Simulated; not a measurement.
# Grey tin (α-Sn, diamond structure) stretched in-plane to I4_1/amd: band-structure transport figures

Input:

```
CELL_PARAMETERS angstrom
      0.00000     3.40199     3.13062
      3.40199     0.00000     3.13062
      3.40199     3.40199     0.00000
ATOMIC_POSITIONS crystal
  Sn 0.00000 0.00000 0.00000
  Sn 0.25000 0.25000 0.25000
```

Calculation: PBEsol, rigid bands (plane waves, PAW, scalar-relativistic). Condition of this run: biaxial stress xx = yy = -2 GPa (compression positive) (the target of the relaxation). How the cell was made: cell and atoms relaxed with PBEsol, then loaded as said.

The density of states at the Fermi level is 0.188 states/(eV·cell), both spins, the bare Sommerfeld coefficient is 0.22 mJ/(mol of atoms·K²) and the drude plasma energy is 1.84 (x), 1.84 (y), 1.69 (z) eV. The root-mean-square Fermi velocity is 6.9e5 m/s and the resistivity times τ comes out as 144 (x), 144 (y), 172 (z) ×10⁻²² Ω·m·s.

A metal at this level (no band gap); rigid bands, thermally averaged at 300 K, both spins. Spin-orbit coupling is left out. τ is one relaxation time for all states. The k-mesh is 12×12×12, which is coarse for so small a Fermi surface: its area comes out less than half as large on every second point of the mesh. The figures are therefore rough, and the difference between x and z isn't settled.
